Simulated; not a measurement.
rock salt PbSe, (001) cell, strained to PbTe -3.0% (held in plane at the lattice of PbTe strained by -3 %): strain +2.49 and +2.49 % in plane, -0.60 % along the normal after relaxing.

```yaml
crystal:
  lattice:
    - [4.50593, 0.00000, 0.00000]
    - [0.00000, 4.50593, 0.00000]
    - [0.00000, 0.00000, 6.18033]
  atoms:
    - { symbol: Pb, position: [0.00000, 0.00000, 0.00000] }
    - { symbol: Se, position: [0.50000, 0.50000, 0.00000] }
    - { symbol: Pb, position: [0.50000, 0.50000, 0.50000] }
    - { symbol: Se, position: [0.00000, 0.00000, 0.50000] }
```

Methods: PBE (plane waves to 420 eV, PAW); PBE with spin-orbit coupling (plane waves to 420 eV, PAW); HSE06 (plane waves to 420 eV, PAW); HSE06 with spin-orbit coupling (plane waves to 420 eV, PAW). Geometries and values that name no level are of the first. Values not marked SOC have no spin–orbit coupling. Its k-point mesh 7×7×5, Fermi–Dirac width 0.01 eV. HSE06 ran on meshes of its own (5×5×3, 4×4×3); its edges and gaps are taken over the mesh and over extra points off it, mostly where PBE has its edges.

All levels ran on one geometry.

| level | mesh | gap (eV) | valence edge over the mean potential (eV) | conduction edge (eV) |
|---|---|---|---|---|
| PBE | 7×7×5 | 0.53 | 2.34 | 2.87 |
| HSE06 | 5×5×3 | 0.96 | 2.04 | 3.00 |
| PBE+SOC | 7×7×5 | under 0.05 | – | – |
| HSE06+SOC | 4×4×3 | 0.40 | 2.05 | 2.45 |
